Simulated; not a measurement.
Step 4 of the relaxation of Ta interstitial in TaN (P-6m2), charge 0: positions (Å) and forces (eV/Å). Method: PBE, PAW (plane waves to 420 eV). 4×4×3 shifted k-points, no spin polarisation. The relaxation began from host sites. No random moves were made, so the site's symmetry is held. Other starts of this defect can end lower.

```
97
Lattice="8.8501 0.0000 0.0000 0.0000 10.2192 0.0000 0.0000 0.0000 11.5910" Properties=species:S:1:pos:R:3:forces:R:3 pbc="T T T"
Ta     0.0000    -0.1453     1.5725    0.0000   -0.1128   -0.0566
Ta     1.5894     2.6293     1.5818    0.1055    0.0712    0.0392
N      0.0000     3.7338     0.0000    0.0000   -0.0210    0.0000
N      1.7186     0.6691     0.0000    0.0341   -0.0507    0.0000
Ta     0.0000    -0.0045     4.3714    0.0000    0.0190    0.0097
Ta     1.4767     2.5586     4.3723   -0.0353   -0.0278    0.0253
N      0.0000     3.4407     2.9349    0.0000   -0.0005    0.0155
N      1.4967     0.8387     2.9360    0.0035   -0.0215    0.0244
Ta     0.0000    -0.0045     7.2196    0.0000    0.0190   -0.0097
Ta     1.4767     2.5586     7.2187   -0.0353   -0.0278   -0.0253
N      0.0000     3.4135     5.7955    0.0000    0.0031    0.0000
N      1.4780     0.8501     5.7955    0.0190   -0.0237    0.0000
Ta     0.0000    -0.1453    10.0185    0.0000   -0.1128    0.0566
Ta     1.5894     2.6293    10.0092    0.1055    0.0712   -0.0392
N      0.0000     3.4407     8.6561    0.0000   -0.0005   -0.0155
N      1.4967     0.8387     8.6551    0.0035   -0.0215   -0.0244
Ta     0.0000     5.1705     1.4787    0.0000   -0.1589    0.1179
Ta     1.4939     7.6490     1.4555    0.0127   -0.0560   -0.0049
N      0.0000     8.4909     0.0000    0.0000    0.0312    0.0000
N      1.4916     5.9922     0.0000   -0.0495    0.0352    0.0000
Ta     0.0000     5.1122     4.3590    0.0000    0.0647    0.0204
Ta     1.4803     7.6552     4.3592    0.0085    0.0262   -0.0168
N      0.0000     8.4537     2.9539    0.0000    0.0220   -0.0107
N      1.4892     5.9684     2.9151   -0.0228   -0.0142    0.0024
Ta     0.0000     5.1122     7.2320    0.0000    0.0647   -0.0204
Ta     1.4803     7.6552     7.2318    0.0085    0.0262    0.0168
N      0.0000     8.5075     5.7955    0.0000   -0.0148    0.0000
N      1.4766     5.9598     5.7955    0.0041    0.0267    0.0000
Ta     0.0000     5.1705    10.1123    0.0000   -0.1589   -0.1179
Ta     1.4939     7.6490    10.1355    0.0127   -0.0560    0.0049
N      0.0000     8.4537     8.6371    0.0000    0.0220    0.0107
N      1.4892     5.9684     8.6759   -0.0228   -0.0142   -0.0024
Ta     2.9861    -0.0315     1.4783   -0.1455    0.0579    0.0948
Ta     4.4251     2.5580     1.4582    0.0000   -0.0169   -0.0539
N      2.9623     3.4165     0.0000   -0.0019    0.0327    0.0000
N      4.4251     0.8324     0.0000    0.0000   -0.0971    0.0000
Ta     2.9505    -0.0032     4.3591    0.0491   -0.0242    0.0322
Ta     4.4251     2.5576     4.3677    0.0000    0.0069   -0.0534
N      3.0008     3.4398     2.9572    0.0044    0.0323   -0.0066
N      4.4251     0.8562     2.9249    0.0000   -0.0266   -0.0098
Ta     2.9505    -0.0032     7.2319    0.0491   -0.0242   -0.0322
Ta     4.4251     2.5576     7.2233    0.0000    0.0069    0.0534
N      2.9534     3.4132     5.7955    0.0116   -0.0035    0.0000
N      4.4251     0.8466     5.7955    0.0000    0.0151    0.0000
Ta     2.9861    -0.0315    10.1127   -0.1455    0.0579   -0.0948
Ta     4.4251     2.5580    10.1328    0.0000   -0.0169    0.0539
N      3.0008     3.4398     8.6338    0.0044    0.0323    0.0066
N      4.4251     0.8562     8.6661    0.0000   -0.0266    0.0098
Ta     2.9620     5.1315     1.4549    0.0797    0.0622    0.0264
Ta     4.4251     7.6505     1.4523    0.0000    0.0706    0.0699
N      2.9758     8.4856     0.0000    0.0288   -0.0057    0.0000
N      4.4251     5.9589     0.0000    0.0000   -0.0326    0.0000
Ta     2.9575     5.1194     4.3587   -0.0114    0.0066   -0.0135
Ta     4.4251     7.6662     4.3513    0.0000    0.0014    0.0211
N      2.9561     8.5031     2.9146   -0.0007   -0.0017    0.0116
N      4.4251     5.9681     2.9064    0.0000   -0.0029    0.0267
Ta     2.9575     5.1194     7.2323   -0.0114    0.0066    0.0135
Ta     4.4251     7.6662     7.2398    0.0000    0.0014   -0.0211
N      2.9525     8.5136     5.7955    0.0022   -0.0036    0.0000
N      4.4251     5.9662     5.7955    0.0000    0.0088    0.0000
Ta     2.9620     5.1315    10.1361    0.0797    0.0622   -0.0264
Ta     4.4251     7.6505    10.1387    0.0000    0.0706   -0.0699
N      2.9561     8.5031     8.6764   -0.0007   -0.0017   -0.0116
N      4.4251     5.9681     8.6846    0.0000   -0.0029   -0.0267
Ta     5.8640    -0.0315     1.4783    0.1455    0.0579    0.0948
Ta     7.2608     2.6293     1.5818   -0.1055    0.0712    0.0392
N      5.8878     3.4165     0.0000    0.0019    0.0327    0.0000
N      7.1315     0.6691     0.0000   -0.0341   -0.0507    0.0000
Ta     5.8996    -0.0032     4.3591   -0.0491   -0.0242    0.0322
Ta     7.3734     2.5586     4.3723    0.0353   -0.0278    0.0253
N      5.8493     3.4398     2.9572   -0.0044    0.0323   -0.0066
N      7.3534     0.8387     2.9360   -0.0035   -0.0215    0.0244
Ta     5.8996    -0.0032     7.2319   -0.0491   -0.0242   -0.0322
Ta     7.3734     2.5586     7.2187    0.0353   -0.0278   -0.0253
N      5.8967     3.4132     5.7955   -0.0116   -0.0035    0.0000
N      7.3722     0.8501     5.7955   -0.0190   -0.0237    0.0000
Ta     5.8640    -0.0315    10.1127    0.1455    0.0579   -0.0948
Ta     7.2608     2.6293    10.0092   -0.1055    0.0712   -0.0392
N      5.8493     3.4398     8.6338   -0.0044    0.0323    0.0066
N      7.3534     0.8387     8.6551   -0.0035   -0.0215   -0.0244
Ta     5.8881     5.1315     1.4549   -0.0797    0.0622    0.0264
Ta     7.3562     7.6490     1.4555   -0.0127   -0.0560   -0.0049
N      5.8743     8.4856     0.0000   -0.0288   -0.0057    0.0000
N      7.3585     5.9922     0.0000    0.0495    0.0352    0.0000
Ta     5.8927     5.1194     4.3587    0.0114    0.0066   -0.0135
Ta     7.3698     7.6552     4.3592   -0.0085    0.0262   -0.0168
N      5.8940     8.5031     2.9146    0.0007   -0.0017    0.0116
N      7.3610     5.9684     2.9151    0.0228   -0.0142    0.0024
Ta     5.8927     5.1194     7.2323    0.0114    0.0066    0.0135
Ta     7.3698     7.6552     7.2318   -0.0085    0.0262    0.0168
N      5.8976     8.5136     5.7955   -0.0022   -0.0036    0.0000
N      7.3735     5.9598     5.7955   -0.0041    0.0267    0.0000
Ta     5.8881     5.1315    10.1361   -0.0797    0.0622   -0.0264
Ta     7.3562     7.6490    10.1355   -0.0127   -0.0560    0.0049
N      5.8940     8.5031     8.6764    0.0007   -0.0017   -0.0116
N      7.3610     5.9684     8.6759    0.0228   -0.0142   -0.0024
Ta     0.0000     1.7222     0.0000    0.0000   -0.0843    0.0000
```

The cell's energy here lies 0.011 eV above the relaxed end, reached after 6 steps.
